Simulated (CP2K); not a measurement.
Worked example: self-consistent single point of BeTe (F-43m, 2 atoms in the cell) in CP2K.

Level of theory: PBE, GPW, DZVP-MOLOPT-SR-GTH basis, GTH-PBE potentials (GTH_POTENTIALS) (CP2K).

The change in words: lattice scaled by 0.98. Reference geometry:
```xyz
2
Lattice="3.9810 0.0000 0.0000 1.9905 3.4477 0.0000 1.9905 1.1492 3.2505" Properties=species:S:1:pos:R:3 pbc="T T T"
Be     0.0000     0.0000     0.0000
Te     1.9905     1.1492     0.8126
```

Reference input (self-consistent single point, DFT PBE, GPW, DZVP-MOLOPT-SR-GTH basis, GTH-PBE potentials (GTH_POTENTIALS)): CUTOFF = 600 Ry; REL_CUTOFF = 40 Ry; SMEAR/METHOD = FERMI_DIRAC; ELECTRONIC_TEMPERATURE = 116.05 K; KPOINTS/SCHEME = MONKHORST-PACK 5 5 5; XC_FUNCTIONAL = PBE; Be/BASIS_SET = DZVP-MOLOPT-SR-GTH-q4; Be/POTENTIAL = GTH-PBE-q4; Te/BASIS_SET = DZVP-MOLOPT-SR-GTH-q6; Te/POTENTIAL = GTH-PBE-q6; METHOD = GPW; EPS_DEFAULT = 1e-11. This run's input differs from it in these lines:

```diff
@@ -63,5 +63,5 @@
     &CELL
-      A 3.98101100 0.00000000 0.00000000
-      B 1.99050600 3.44765700 0.00000000
-      C 1.99050600 1.14921900 3.25048200
+      A 3.90139100 0.00000000 0.00000000
+      B 1.95069500 3.37870400 0.00000000
+      C 1.95069500 1.12623500 3.18547200
       PERIODIC XYZ
@@ -70,3 +70,3 @@
       Be       0.00000000     0.00000000     0.00000000
-      Te       1.99050575     1.14921900     0.81262050
+      Te       1.95069525     1.12623475     0.79636800
     &END COORD
```

Output (repeated stretches shortened):

```
 SCF WAVEFUNCTION OPTIMIZATION

  Step     Update method      Time    Convergence         Total energy    Change
     1 NoMix/Diag. 0.30E+00      -     1.41863742       -23.0818722004 -2.31E+01
     2 Broy./Diag. 0.30E+00      -     0.01109077       -22.7878661070  2.94E-01
     3 Broy./Diag. 0.30E+00      -     0.02771460       -22.7964962528 -8.63E-03
     4 Broy./Diag. 0.30E+00      -     0.00895684       -22.8241836876 -2.77E-02
     5 Broy./Diag. 0.30E+00      -     0.00325117       -22.8411011831 -1.69E-02
     6 Broy./Diag. 0.30E+00      -     0.00068794       -22.8515329443 -1.04E-02
   [... 3 lines left out ...]
    10 Broy./Diag. 0.30E+00      -     0.00000581       -22.8519317933 -1.63E-06
    11 Broy./Diag. 0.30E+00      -     0.00000069       -22.8519302925  1.50E-06
    12 Broy./Diag. 0.30E+00      -     0.00000021       -22.8519286809  1.61E-06
    13 Broy./Diag. 0.30E+00      -     0.00000005       -22.8519282929  3.88E-07
  *** SCF run converged in    13 steps ***

  Overlap energy of the core charge distribution:               0.00000000017384
  Self energy of the core charge distribution:                -31.54933055825581
  Core Hamiltonian energy:                                      4.12690192335066
  Hartree energy:                                               9.24512136078410
  Exchange-correlation energy:                                 -4.67462101891720
  Electronic entropic energy:                                  -0.00000000000000
  Fermi energy:                                                 0.18798993831503

  Total energy:                                               -22.85192829286441
  Total energy (extrapolated to T->0):                        -22.85192829286441

                     Mulliken Population Analysis

   [... lines left out ...]

 STRESS| Analytical stress tensor [bar]
 STRESS|                        x                   y                   z
 STRESS|      x        6.22066794892E+04   1.60628780309E+02   1.13581472780E+02
 STRESS|      y        1.60628780309E+02   6.20212610459E+04   6.54772588519E+01
 STRESS|      z        1.13581472780E+02   6.54772588519E+01   6.19751978726E+04
 STRESS| 1/3 Trace                                             6.20677128026E+04
```

The run converged in 13 iterations. Against the reference run the free energy goes up by 32.2 meV/atom, the pressure goes from 1.86 to 6.21 GPa, the largest force moves little (0.002 to 0.001 eV/Å) and the gap on the mesh goes from 2.557 to 2.433 eV.

The starting cell has typed, rounded lattice constants, without a prior relaxation at this level. For this run, on top of that: lattice scaled by 0.98. Spin-orbit coupling is off. Values carry the incompleteness of an atom-centred basis. With a pressure of about 6 GPa the cell is away from its equilibrium volume at this level.
